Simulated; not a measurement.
Starting structure for the (21-30) surface of WC-type MoN in its 1x1 cell (cut with top plane Mo, bottom plane N), outermost plane spacing 0.31 Å in the ideal cut.

```xyz
24
Lattice="2.8506 0.0000 0.0000 0.0000 7.5975 0.0000 0.0000 0.0000 27.0000" Properties=species:S:1:pos:R:3 pbc="T T T"
N      1.4253     3.2561     8.1736
Mo     0.0000     4.8841     8.4870
N      1.4253     0.5427     9.1136
Mo     0.0000     2.1707     9.4269
N      1.4253     5.4268    10.0535
Mo     0.0000     7.0548    10.3668
N      1.4253     2.7134    10.9935
Mo     0.0000     4.3414    11.3068
N      1.4253     0.0000    11.9334
Mo     0.0000     1.6280    12.2467
N      1.4253     4.8841    12.8734
Mo     0.0000     6.5121    13.1867
N      1.4253     2.1707    13.8133
Mo     0.0000     3.7987    14.1266
N      1.4253     7.0548    14.7533
Mo     0.0000     1.0854    15.0666
N      1.4253     4.3414    15.6932
Mo     0.0000     5.9695    16.0065
N      1.4253     1.6280    16.6332
Mo     0.0000     3.2561    16.9465
N      1.4253     6.5121    17.5731
Mo     0.0000     0.5427    17.8864
N      1.4253     3.7987    18.5130
Mo     0.0000     5.4268    18.8264
```

All values below come from PBE (plane waves to 420 eV, PAW).

Set-up: 24 atoms, Mo12N12, 10.7 Å thick at the start; mesh 13x5x1; 0.1 eV smearing; dipole correction on; all atoms relaxed; held to the start's symmetry, so lower structures may exist; no spin, no spin-orbit, no U.

Q: Which atoms move most when this structure relaxes, how far, and what energy is gained?

A: the energy falls by 1.32 eV. Moves over a fifth of the largest (Å, atoms counted from 1):

```tsv
atom	Δx	Δy	Δz
Mo2	0.00	-0.20	0.13
Mo24	0.00	-0.09	-0.16
Mo22	0.00	-0.04	-0.15
N1	0.00	-0.03	0.10
N3	0.00	0.05	0.11
N21	0.00	0.03	0.11
N23	0.00	0.06	-0.07
N5	0.00	0.06	-0.06
N19	0.00	0.05	0.04
Mo6	0.00	0.05	-0.02
Mo8	0.00	0.02	-0.05
```

Path of the relaxation:

| step | E − E_final (eV) | largest force component (eV/Å) |
|---|---|---|
| 1 | 1.321 | 2.750 |
| 2 | 0.122 | 0.654 |
| 3 | 0.022 | 0.318 |
| 4 | 0.004 | 0.124 |
| 5 | 0.000 | 0.038 |
| 6 | 0.000 | 0.010 |
